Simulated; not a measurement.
# What tensor shear ε_xy = +2.00 % does to GaN

The parent structure is GaN in the zinc blende structure (space group F-43m, No. 216; a = 4.549 Å). Axes: x, y, z lie along the cube axes.

Perturbation: a pure shear with ε_xy = ε_yx = 0.0200; the atoms relax in the strained cell.

Level of theory: PBE, PAW, cutoff 420 eV, no spin-orbit coupling. Settings: 12×12×12 k-points, 0.05 eV Fermi–Dirac smearing.

```json
[
 {"quantity": "space group", "base": "F-43m (No. 216)", "changed": "Imm2 (No. 44)", "shift": "–"},
 {"quantity": "shortest interatomic distance", "base": "1.970 Å", "changed": "1.958 Å", "shift": "-0.0114 Å"},
 {"quantity": "energy relative to the base (free energy F)", "base": "0 meV/atom", "changed": "+8.5 meV/atom", "shift": "+8.5 meV/atom"},
 {"quantity": "pressure (mean of the normal stresses, compression positive)", "base": "0.00 GPa", "changed": "0.11 GPa", "shift": "+0.103 GPa"},
 {"quantity": "band gap", "base": "1.54 eV", "changed": "1.38 eV", "shift": "-0.16 eV"},
 {"quantity": "gap character", "base": "direct at Γ", "changed": "direct at Γ", "shift": "–"},
 {"quantity": "valence-band top at Γ (three highest levels, from the VBM)", "base": "0.00, 0.00, 0.00 eV", "changed": "0.00, -0.14, -0.25 eV", "shift": "–"},
 {"quantity": "largest internal atomic displacement", "base": "–", "changed": "0.013 Å", "shift": "–"},
 {"quantity": "stress (xx, yy, zz, yz, xz, xy; compression positive)", "base": "–", "changed": "(0.16, 0.16, 0.00, 0.00, 0.00, -5.81) GPa", "shift": "–"}
]
```

Final structure:

```
GaN
1.0
    0.04549     2.27425     2.27425
    2.27425     0.04549     2.27425
    2.31974     2.31974     0.00000
Ga N
1 1
Direct
  0.00276   0.00276   0.99724
  0.24724   0.24724   0.25276
```

Stability against distortions was not tested. This is not the structure that GaN has at room temperature and ambient pressure. k-point labels follow each cell's own Brillouin zone.
